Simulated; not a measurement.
How the equilibrium volume per atom of V2O5 (Pmmn, No. 59; start mp-624689) moves with the method

No measured value is used here.

Put these levels in order of the equilibrium volume per atom that they give for V2O5 (Pmmn, No. 59; start mp-624689), smallest first: LDA, PBEsol, r²SCAN, r²SCAN-D4.

LDA (12.76 Å³/atom), r²SCAN-D4 (13.20 Å³/atom), r²SCAN (13.79 Å³/atom), PBEsol (14.32 Å³/atom)

The crystal itself was run without spin with LDA, r²SCAN, r²SCAN-D4, PBEsol. With each, the relaxation could not lower the start's symmetry, so the cell can be a saddle point above a distorted one. The program's density-functional and Hartree–Fock values are scalar-relativistic unless marked +SOC, with PAW data made under PBE.

A start named mp-… is a Materials Project structure, which can be a computed phase never made. This one is not the common layered α-V2O5, which has the same space group: under r²SCAN its cell is 2.88 × 9.40 × 7.14 Å. r²SCAN+rVV10 is left out of the order, since its relaxation from this start ended in a different packing (2.86 × 10.89 × 5.61 Å).
